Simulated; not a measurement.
GaP under load (space group F-43m), PBEsol with spin-orbit coupling, rigid bands. Condition of this run: hydrostatic pressure 5 GPa (the target of the relaxation). Band gap 1.32 eV, N_c = 4.17e19 cm⁻³ and N_v = 2.09e19 cm⁻³ at 300 K, conductivity masses of 0.345 mₑ (electrons) and 0.454 mₑ (holes). Take k_BT = 0.02585 eV.

Task: What thermal injection velocity √(2k_BT/πm) limits a ballistic channel?

Result: 9.16e6 cm/s for electrons and 7.98e6 cm/s for holes, a ratio of √(m_h/m_e) = 1.15, for dilute carriers.

Task: Find the intrinsic carrier density and the intrinsic Fermi level.

Result: n_i = √(N_c N_v) exp(−E_g/2k_BT) = 2.95e19 × exp(−25.53) = 2.4e8 cm⁻³. The level lies (k_BT/2) ln(N_v/N_c) = -9 meV from mid-gap (positive towards the conduction band). Each 0.1 eV added to the gap lowers n_i by a factor of 6.9.

Task: A film of it is 2 nm thick. Estimate the confinement energies in an infinite well.

Result: ħ²π²/(2m t²) = 0.376 eV·nm²/(m/mₑ × t²) gives 272 meV for electrons and 207 meV for holes, so the gap would widen to about 1.80 eV. Finite barriers and nonparabolic bands lower this, and with several valleys or bands the heaviest mass along the normal sets the lowest level, not this average.

Rigid bands with the computed gap. PBEsol puts GaP's gap well below the measured one, so the real n_i is lower by orders of magnitude; masses take one relaxation time for all states.
